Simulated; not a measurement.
## Unnamed-code run on CaSi₃Ir (I4mm, 5 atoms in the cell): self-consistent single point

Method of the run: LDA (PW92), default PAW files made with PBE (plane waves; the unnamed code).

This input was run:

Unnamed-code input:
```yaml
# CaSi3Ir
crystal:
  lattice:
    - [-2.09450500, 2.09450500, 4.94328000]
    - [2.09450500, -2.09450500, 4.94328000]
    - [2.09450500, 2.09450500, -4.94328000]
  atoms:
    - { symbol: Ca, position_ang: [0.00000000, -0.00000000, 9.88626340] }
    - { symbol: Si, position_ang: [-0.00000000, 0.00000000, 4.04310871] }
    - { symbol: Si, position_ang: [2.09450500, -0.00000000, 2.56101450] }
    - { symbol: Si, position_ang: [0.00000000, 2.09450500, 2.56101450] }
    - { symbol: Ir, position_ang: [0.00000000, -0.00000000, 6.39779071] }
basis:
  ecutwfc: 420.0
kpoints:
  mp_grid: { grid: [12, 12, 12], shift: [0.5, 0.5, 0.5] }
hamiltonian:
  xc: lda
  pseudopotentials: { kind: paw }
scf:
  occupations: { method: cold, width: 0.2 }
output:
  forces: true
  eigenvalues: true
  stress: true
```

Log, with long lists cut:

```
WARN dft: RAYON_NUM_THREADS=1 ignored (pool sized by the plan → 1); use --threads N
Pseudopotentials: kind: paw
Pseudopotential: Ca, paw, valence charge 10
Pseudopotential: Si, paw, valence charge 4
Pseudopotential: Ir, paw, valence charge 17
Crystal: 5 atoms, lattice volume = 86.744 Å³
Basis set: ecut = 420 eV, 1661 PW (Γ)
Bands: 25, of which v1, the nominal top of the filled ones, is band 20 counted from 1 (19 counted from 0)
Symmetry: 8 space group operations
Space group: I4mm (ITA 107), of the structure as read, at distance tolerance 4.4e-5 Å
k-points: 159 of 1728 (time reversal used)
PAW frozen core: Ca, regenerated for the run's functional, and the local potential with it
PAW frozen core: Si, regenerated for the run's functional, and the local potential with it
PAW frozen core: Ir, regenerated for the run's functional, and the local potential with it
Initial density: superposition of atomic densities (neutral atoms: chi_scale 0, normalization atom), corrected by the library's trained network
Initial wavefunctions: pseudopotential atomic-orbital guess
Eigensolver: davidson
Functional: x = slater, c = lda
SCF iter   1: F=—  HF=-15265.449875 eV  |F-HF|=—  |Δ(HF+E_count)|=         —  Δρ=5.60e-3  dr2=2.13e-2  ethr=1.77e-3  ⟨swp⟩=7.1  Hψ=20265  notcnv=0
all-band conjugate gradients solve this SCF's bands
preconditioner: auto → Kerker (q_TF=auto, 2.388 Å⁻¹)
SCF iter   2: F=—  HF=-15265.447387 eV  |F-HF|=—  |Δ(HF+E_count)|=   2.49e-3  S|Δr|=    0.00e0  Δρ=3.40e-3  dr2=1.07e-2  ethr=5.47e-5  ⟨swp⟩=1.1  Hψ=5269  notcnv=0  defer=3
SCF iter   3: F=—  HF=-15265.445033 eV  |F-HF|=—  |Δ(HF+E_count)|=   2.35e-3  S|Δr|=    0.00e0  Δρ=1.12e-3  dr2=1.78e-3  ethr=2.74e-5  ⟨swp⟩=2.0  Hψ=5505  notcnv=0  defer=3
SCF iter   4: F=—  HF=-15265.444731 eV  |F-HF|=—  |Δ(HF+E_count)|=   3.03e-4  S|Δr|=    0.00e0  Δρ=3.22e-4  dr2=8.83e-5  ethr=4.56e-6  ⟨swp⟩=2.0  Hψ=5019  notcnv=0  defer=3
SCF iter   5: F=—  HF=-15265.444732 eV  |F-HF|=—  |Δ(HF+E_count)|=   1.45e-6  S|Δr|=    0.00e0  Δρ=1.08e-4  dr2=2.05e-5  ethr=2.26e-7  ⟨swp⟩=1.8  Hψ=5421  notcnv=0  defer=3
SCF iter   6: F=—  HF=-15265.444727 eV  |F-HF|=—  |Δ(HF+E_count)|=   4.56e-6  S|Δr|=    0.00e0  Δρ=3.08e-5  dr2=2.15e-6  ethr=5.26e-8  ⟨swp⟩=2.1  Hψ=4411  notcnv=0  defer=3
SCF iter   7: F=-15265.444727 eV  HF=-15265.444727 eV  |F-HF|=4.27e-8  |Δ(HF+E_count)|=   5.44e-7  S|Δr|=    0.00e0  Δρ=6.00e-6  dr2=5.92e-8  ethr=2.56e-10  ⟨swp⟩=7.1  Hψ=19562  notcnv=0
SCF 1 converged in 7 iterations: F = -15265.444727 eV  dr2 = 5.92e-8
SCF converged after 7 iterations
Stability not checked (fill_not_monotonic)
Free energy (F): -15265.444727 eV
Harris-Foulkes:  -15265.444727 eV  (|F-HF|=4.27e-8)
Internal energy: -15265.449703 eV  (E = F + TS)
E sigma→0 (E₀):  -15265.446386 eV
Entropy (-TS):   0.004976 eV (0.995 meV/atom)
Fermi energy:    11.296211 eV
Step filling:    the computed levels leave a gap of 0.0152 eV = 0.1 smearing widths
--- Per-component energies (eV) ---
  E_band       = -347.093352
  E_kinetic    = 1028.819068
  E_local      = -2951.487744  (includes V_loc(G=0)·N_el)
  E_nonlocal   = 226.121220
  E_hartree    = 1139.431377
  E_xc         = -570.138140
  E_vxc        = -616.595570  (∫ρ·V_xc dr)
  E_paw        = -11227.552690  (= ΣΔE_a)
  E_vpaw       = -312.816570  (= ΣTr[D̂ρ^β])
  E_aug_tail   = 0.000063  (compensation charges beyond the density's cutoff)
  E_ewald      = -2911.590618
  E_core_change = 0.947760  (= ΣΔE_core)
  E_smearing   = 0.004976  (= −TS)
  E_closure    = -0.000000  (closes the sum)
  Σ components = -15265.444727   (vs F -15265.444727, Δ=0.00e0)
--- Forces (eV/Å), atoms counted from 1 ---
  atom   1  Ca    -0.00000000     0.00000000    -0.03979032
  atom   2  Si    -0.00000000     0.00000000     0.17715967
  atom   3  Si    -0.00000000    -0.00000000    -0.09489658
  atom   4  Si     0.00000000     0.00000000    -0.09489658
  atom   5  Ir    -0.00000000    -0.00000000     0.05241015
  max |Σ_I F_I| component: 1.37e-5 eV/Å
--- Stress (GPa, compression-positive) ---
       -4.094323      -0.000000      -0.000000
       -0.000000      -4.094323       0.000000
       -0.000000       0.000000      -5.134416
  P = ⅓ Tr σ = -4.4410 GPa (-44.410 kbar)
  The stress holds the Pulay correction. Without it, at fixed plane waves, as pw.x and ABINIT print it: P = -4.4751 GPa
--- Band table (eV; the first three rows and the last of 159) ---
  k-point 0: bands = ["-80.7644", "-37.6527", "-37.6222", "-37.6222", "-28.7354", "-10.0891", "-10.0123", "-10.0112", "-0.4861", "4.6560", "4.7047", "6.1062", "6.3687", "7.3045", "8.3796", "8.6799", "9.0871", "10.2419", "10.3063", "11.4211", [...]
  k-point 1: bands = ["-80.7644", "-37.6525", "-37.6227", "-37.6227", "-28.7345", "-10.0865", "-10.0233", "-10.0199", "-0.1482", "4.2199", "4.6916", "5.8468", "6.5639", "7.5117", "7.9752", "8.5697", "9.2338", "10.0174", "10.5845", "10.8427", [...]
  k-point 2: bands = ["-80.7644", "-37.6523", "-37.6233", "-37.6233", "-28.7332", "-10.0835", "-10.0364", "-10.0317", "0.3910", "3.7287", "4.5980", "5.7017", "6.8218", "7.2947", "7.7618", "8.4380", "9.2654", "9.4759", "10.1152", "10.6640", [...]
  k-point 158: bands = ["-80.7644", "-37.6528", "-37.6222", "-37.6220", "-28.7353", "-10.1015", "-10.0124", "-10.0081", "0.0257", "3.0429", "4.6517", "6.5478", "6.6711", "6.8181", "8.4724", "8.6398", "8.9643", "9.9619", "11.2722", "13.0071", [...]
```

The run converged in 7 iterations.

The starting cell comes from a database of computed structures (which also holds hypothetical and non-ambient phases and stackings), without a prior relaxation at this level. Spin-orbit coupling is off. Spin polarisation is off. With a pressure of about -4 GPa the cell is away from its equilibrium volume at this level. The unnamed code's pressure includes its estimate of the finite-basis (Pulay) stress.

Cost on one core of a shared machine: roughly 40 s.
